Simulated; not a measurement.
System: BaAl₄ (I4/mmm, No. 139). Method: PBE-D3(BJ) (plane waves, PAW).

Run with plane-wave cutoff 500 eV, scalar-relativistic PAW data made under PBE.

Computed at the level's own relaxed cell.

Estimate the volume per atom, equilibrium lattice constant a and lattice parameter c that the calculation returns.


* **volume per atom**: 22.76 Å³/atom
* **equilibrium lattice constant a**: 4.504 Å
* **lattice parameter c**: 11.215 Å

Spin–orbit coupling is not included.

Computed values are for the static lattice.

It cost around 7 core-minutes (rough) of CPU time.
